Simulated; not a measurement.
# O on the 1x1 (100) surface of monoclinic ZrO2 (cut with top plane 2 O), one in a 1x1 cell, started at the site 'top O'

Host crystal: monoclinic ZrO2, with a band gap (PBE, scalar-relativistic without spin-orbit coupling).

All values below come from r2SCAN, at the PBE geometry and the start's symmetry (plane waves to 500 eV, PAW).

Set-up: 25 atoms, 9.4 Å thick at the start under the adsorbate (thin: gaps and levels are the slab's own); mesh 4x4x1; 0.01 eV smearing; dipole correction on; single point; no symmetry held, on the structure that PBE left; spin-polarised, no spin-orbit, no U, no dispersion correction. The starting moment vanished. The program's check for a lower electronic state was not made. At the end it is bonded to O + Zr. In PBE it is, or lies within 0.03 eV of, the lowest of the starts that converged; the order may differ at this level.

- energy of the end state, in which the adsorbate paired with a surface O atom, against ½ O2(g) at the same level = 0.72 eV
- gap of the slab on its k-mesh = 3.17 eV
- highest filled level below the top vacuum level = 7.47 eV
- change of the step from the bottom to the top vacuum level, against the clean slab = 0.68 eV
- height of the binding atom over the mean of the host atoms within 0.3 Å of the top one = 0.725 Å
- magnetic moment of the cell = 0.00 μB
- caution = the clean host was not checked against rearrangement in a larger or rattled cell
- note = in the relaxation the adsorbate left its starting site by 1.3 Å
- cost = about 13 core-minutes (a rough figure)

A negative adsorption energy means that the adsorbate is more stable on the surface than in its reference.
